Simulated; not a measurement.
Consider BAs in the zinc blende structure (space group F-43m, No. 216; a = 4.8093 Å). Axes: x, y, z lie along the cube axes.

Level of theory: PBE (PAW, no spin-orbit coupling).

Strains are applied to the cell and any free atomic positions relax.

One change was made to it. Results:

| quantity | base | after |
|---|---|---|
| smallest direct gap | 3.26 eV | 3.11 eV |
| band gap | 1.21 eV | 0.97 eV |

### Question
Which change produced these results?
A. uniaxial strain ε_zz = −1.50 %
B. uniaxial strain ε_zz = −2.00 %
C. uniaxial strain ε_zz = +1.50 %
D. uniaxial strain ε_zz = +0.50 %
E. uniaxial strain ε_zz = −0.50 %

### Answer
A, uniaxial strain ε_zz = −1.50 %. For comparison, the band gap in the other runs: uniaxial strain ε_zz = +1.50 % gives 1.11 eV; uniaxial strain ε_zz = −0.50 % gives 1.13 eV; uniaxial strain ε_zz = −2.00 % gives 0.88 eV; uniaxial strain ε_zz = +0.50 % gives 1.18 eV.

Whether these cells are dynamically stable was not tested.
